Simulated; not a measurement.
Consider the surface energy of the Sb(0001) slab, the mean of its two faces. Reaction: 8 Sb (R-3m) → cell A.

Cell A: a slab of Sb (R-3m) cut along (0001), 8 atoms, hexagonal cell of 4.32 Å (16.2 Å²), symmetry P-3m1, 12.7 Å thick under 16 Å of vacuum, in-plane vectors held at the crystal's; planes from bottom to top: Sb × 8, in four buckled bilayers, with longer and weaker bonds between them than within them; all atoms within 0.5 Å of the crystal's sites, so no reconstruction; spin state with PBE: run without spin, k-point mesh 8×8×1.
```xyz
8
Lattice="4.3235 0.0000 0.0000 -2.1617 3.7442 0.0000 0.0000 0.0000 28.4837" Properties=species:S:1:pos:R:3 pbc="T T T"
Sb     0.0000     0.0000     7.9007
Sb     2.1617     1.2481    16.8478
Sb     2.1617     1.2481    11.6360
Sb     0.0000     2.4962     9.4333
Sb     0.0000     2.4962    15.3295
Sb     0.0000     0.0000    13.1543
Sb     0.0000     0.0000    19.0504
Sb     0.0000     2.4962    20.5830
```

Reference: Sb (R-3m), 2 atoms in the cell, a perfect crystal on lattice vectors that match the other cells', k-point mesh 8×8×8 on the run's own vectors.

Plane-wave PAW calculations with the program, its default PAW set, cutoff 420 eV, 500 eV for r2SCAN. The structures are at rest with PBE+D3(BJ), within the held lattices; other levels are single points on them. HSE06 runs on coarser k-point meshes, mended by the PBE difference between the two meshes. Neutral cells; Fermi-Dirac smearing of at most 0.05 eV in the solids, energies taken to zero width. The lattices are those relaxed with PBE+D3(BJ), so at other levels the solids can be strained, which adds to the spread. A dispersion term (D3(BJ), or D4 for r2SCAN) was computed beside these levels and is taken off wherever the name lacks it. No zero-point or thermal terms. No structure search was made; lower ones may exist. The runs are scalar-relativistic, without spin-orbit coupling. Values are for these cell sizes.

**Question.** Estimate the value that HSE06 returns for this input.

**Answer.** 0.11 J/m², for 8 Sb (R-3m) → cell A.

**Question.** What do the other levels give, and how wide is the spread?

**Answer.** 
| Functional | value (J/m²) | less HSE06 |
|---|---|---|
| PBE | 0.11 | 0.00 |
| PBE+D3(BJ) | 0.43 | 0.32 |
| r2SCAN | 0.12 | 0.01 |

The levels span 0.32 J/m², from PBE (0.11) to PBE+D3(BJ) (0.43).
